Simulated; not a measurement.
A structure of (V,Nb)N alloy cell NbV3N4 (rock salt start) off equilibrium:

```yaml
crystal:
  lattice:
    - [0.00219, 4.22435, 4.21912]
    - [4.22435, 0.00219, 4.21912]
    - [4.22654, 4.22654, 0.00000]
  atoms:
    - { symbol: V, position: [0.00000, 0.00000, 0.00000] }
    - { symbol: V, position: [0.00000, 0.00000, 0.50000] }
    - { symbol: V, position: [0.00000, 0.50000, 0.00000] }
    - { symbol: V, position: [0.00000, 0.50000, 0.50000] }
    - { symbol: Nb, position: [0.50000, 0.00000, 0.00000] }
    - { symbol: Nb, position: [0.50000, 0.00000, 0.50000] }
    - { symbol: V, position: [0.50000, 0.50000, 0.00000] }
    - { symbol: V, position: [0.50000, 0.50000, 0.50000] }
    - { symbol: N, position: [0.23536, 0.26464, 0.25000] }
    - { symbol: N, position: [0.23536, 0.26464, 0.75000] }
    - { symbol: N, position: [0.24103, 0.74103, 0.25897] }
    - { symbol: N, position: [0.24103, 0.74103, 0.75897] }
    - { symbol: N, position: [0.75897, 0.25897, 0.24103] }
    - { symbol: N, position: [0.75897, 0.25897, 0.74103] }
    - { symbol: N, position: [0.76464, 0.73536, 0.25000] }
    - { symbol: N, position: [0.76464, 0.73536, 0.75000] }
```

Computed with PBE (plane waves to 420 eV, PAW). Spin–orbit coupling is left out; the runs are not spin-polarised. Its k-point mesh 5×5×5, Fermi–Dirac width 0.05 eV.

Q: What forces act on the atoms (eV/Å, in the order given), and what is the pressure?

A: 
```json
[
 {"atom": "V1", "Fx": "0.000", "Fy": "0.000", "Fz": "0.000"},
 {"atom": "V2", "Fx": "0.000", "Fy": "0.000", "Fz": "0.000"},
 {"atom": "V3", "Fx": "0.000", "Fy": "0.000", "Fz": "0.000"},
 {"atom": "V4", "Fx": "0.000", "Fy": "0.000", "Fz": "0.000"},
 {"atom": "Nb5", "Fx": "0.000", "Fy": "0.000", "Fz": "0.000"},
 {"atom": "Nb6", "Fx": "0.000", "Fy": "0.000", "Fz": "0.000"},
 {"atom": "V7", "Fx": "0.000", "Fy": "0.000", "Fz": "0.000"},
 {"atom": "V8", "Fx": "0.000", "Fy": "0.000", "Fz": "0.000"},
 {"atom": "N9", "Fx": "-0.263", "Fy": "0.263", "Fz": "0.000"},
 {"atom": "N10", "Fx": "-0.263", "Fy": "0.263", "Fz": "0.000"},
 {"atom": "N11", "Fx": "0.000", "Fy": "0.000", "Fz": "0.523"},
 {"atom": "N12", "Fx": "0.000", "Fy": "0.000", "Fz": "0.523"},
 {"atom": "N13", "Fx": "0.000", "Fy": "0.000", "Fz": "-0.523"},
 {"atom": "N14", "Fx": "0.000", "Fy": "0.000", "Fz": "-0.523"},
 {"atom": "N15", "Fx": "0.263", "Fy": "-0.263", "Fz": "0.000"},
 {"atom": "N16", "Fx": "0.263", "Fy": "-0.263", "Fz": "0.000"}
]
```

Pressure: -4.27 GPa.
